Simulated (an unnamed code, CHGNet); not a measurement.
For CaZn₂As₂ (P-3m1, No. 164; start mp-9571), the machine-learned potential CHGNet 0.3.0 (trained on PBE and PBE+U data) gives:

| Item | Result |
|---|---|
| lattice constant a | 4.229 Å |
| lattice parameter c | 6.967 Å |

Question: What does PBEsol in the unnamed code (plane waves, PAW) give for the same quantities?

Answer: 
- lattice constant a: 4.119 Å (drops by 2.6 %)
- lattice parameter c: 6.907 Å (drops by 0.9 %)

Changes are worked out from the printed values.

Unless a cell is named, each level is at its own relaxed cell (CHGNet 0.3.0 21.58, PBEsol 20.30 Å³/atom).

Caveats: the relaxation could not lower the start's symmetry, so the cell can be a saddle point above a distorted one (CHGNet 0.3.0, PBEsol). The unnamed code's density-functional and Hartree–Fock values are scalar-relativistic unless marked +SOC, with PAW data made under PBE.

A start named mp-… is a Materials Project structure, which can be a computed phase never made.

The unnamed code is a program for electronic structure.
